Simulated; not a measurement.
**Rock-salt GaN (model structure): enthalpy of formation by level of theory**

No measured value is used here. Values are static-lattice energies at 0 K against α-Ga and N₂ gas, with no zero-point or thermal term. A second code gives values about 0.08 eV per N atom lower, so the sign of the rVV10 value is not settled.

```tsv
level (code)	value (eV/atom)
LDA	-0.329
PBE-D4	-0.187
rVV10	0.008
```

Each level is taken at its own relaxed cell. The program's density-functional and Hartree–Fock values are scalar-relativistic unless marked +SOC, with PAW data made under PBE.

A model structure was made by putting elements into a prototype or built by hand; it is no filed structure, need not be a known phase, and can be a saddle point held by its symmetry.

The program is a quantum-chemistry and plane-wave code.
